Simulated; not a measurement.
## InP, response to strain

The parent structure is InP in the zinc blende structure (space group F-43m, No. 216; a = 5.878 Å). Axes: x, y, z lie along the cube axes.

Strains are applied to the cell and any free atomic positions relax; under biaxial strain the out-of-plane vector relaxes too.

All numbers come from PBEsol, spin-orbit coupling left out.

Notes on the quantities. energy relative to the base: free energy F.

| biaxial strain, plane normal [111], relaxed out of plane (%) | energy relative to the base (meV/atom) |
|---|---|
| -2.5 | 14.3 |
| -2.08 | ? |
| -1.67 | 6.3 |
| -1.25 | 3.5 |
| -0.83 | 1.5 |
| -0.42 | 0.4 |
| 0 | 0.0 |

Task: Fit ΔE = Aε² + Bε³ (ε in %) to the rows shown and predict the withheld row.

Result: Least squares on the printed values gives A = 2.19 and B = -0.040 meV/atom (largest residual 0.0 meV/atom); this predicts 9.8 meV/atom, and the run gives 9.9 meV/atom, in agreement.

No phonon test of stability was made.
